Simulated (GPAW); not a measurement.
A short convergence ladder for a hypothetical crystal of evenly spaced hydrogen chains, not molecular H₂ (P4/mmm, 1 atom in the cell)

```
H2
1.0
    2.65759     0.00000     0.00000
    0.00000     2.65759     0.00000
    0.00000     0.00000     0.98343
H
1
Direct
  0.00000   0.00000   0.50000
```

Base method: LDA (Perdew-Wang 92), LCAO dzp, GPAW PAW datasets LDA (gpaw-data 1.0.1) (GPAW 25.7.0).

Base settings: mode = lcao; h = 0.18 Å; basis = dzp; xc = LDA; kpts = 4 4 10; mesh shift (steps) = 0 0 0; occupations.name = fermi-dirac; occupations.width = 0.01 eV; convergence.density = 1e-05 e/electron; symmetry.symmorphic = false.

**The size of a vacancy's supercell**

On the same chains, with 2 atoms in the cell, and larger cells. All runs are without spin polarisation.

Steps: 2 x 1 x 1 supercell, one H atom taken out, nothing relaxed; 2 x 2 x 1 supercell, one H atom taken out, nothing relaxed; and so on, with the mesh thinned in proportion.

Only quantities that move along the ladder and can be compared are tabulated.

| atoms | unrelaxed vacancy energy (eV) |
|---|---|
| 2 | 0.013 |
| 4 | 0.024 |
| 8 | 1.648 |
| 12 | 1.665 |
| 27 | -0.334 |

Smallest size that holds the unrelaxed vacancy energy within 0.1 eV: not settled: the last two steps still differ by 2.0 eV, over half the tolerance, so the ladder does not show it. No row is an isolated vacancy, since the cells are very short along the chains. With 2 and 4 atoms the cell is one atom long, and a whole chain is taken out. With 8 and 12 atoms it is two atoms long, and one chain loses every second atom. With 27 atoms it is three atoms long, and the broken chain is left as pairs of H atoms. The jumps in energy come with these changes of structure.

On the base run: the starting cell comes from a database of computed structures (which also holds hypothetical and non-ambient phases and stackings), without a prior relaxation at this level. Its lattice was rescaled by up to half a per cent. Values carry the incompleteness of an atom-centred basis. Without a gap this mesh is coarse (it stands for a supercell whose shortest vector is 10 Å).

Left out of this page: 1 run of the series outside the window shown, repeating another row's setting, or not comparable.
